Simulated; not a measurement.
**Hypothetical fluorite HfSi2: uniaxial strain ε_zz = −4.27 %**

Base system: HfSi2 in the fluorite structure (space group Fm-3m, No. 225; a = 6.183 Å; a hypothetical phase, not in the database extracts checked). Axes: x, y, z lie along the cube axes.

One thing is altered: the cell is compressed by 4.27 % along z with no lateral relaxation, atoms relaxed at fixed cell.

Method: PBEsol, PAW, cutoff 420 eV, without spin-orbit coupling. Γ-centred 13×13×13 mesh, Fermi–Dirac width 0.05 eV.

```csv
quantity,base,changed,shift
volume per atom,19.70 Å³,18.86 Å³,-0.84 Å³
space group,Fm-3m (No. 225),I4/mmm (No. 139),–
energy relative to the base (free energy F),0 meV/atom,+0.5 meV/atom,+0.5 meV/atom
"pressure (mean of the normal stresses, compression positive)",0.0 GPa,4.0 GPa,+4.0 GPa
band gap,zero,zero,–
"stress (xx, yy, zz, yz, xz, xy; compression positive) (rough)",–,"(5.8, 5.8, 0.3, 0.0, 0.0, 0.0) GPa",–
```

Final structure:

```
HfSi2
1.0
    0.00000     3.09148     2.95947
    3.09148     0.00000     2.95947
    3.09148     3.09148     0.00000
Hf Si
1 2
Cartesian
  0.00000   0.00000   0.00000
  1.54574   1.54574   1.47974
  4.63722   4.63722   4.43921
```

Without a gap, meshes like the base's 13×13×13 leave anisotropic stresses uncertain by several tenths of a GPa, and small strain energies with them. Compression along z raises the lateral stresses far more than the axial one, which implies C12 > C11: the cubic base is held by symmetry and is elastically unstable against tetragonal distortion. This is why the strain costs almost no energy. No phonon test was made. The final runs are not spin-polarised.
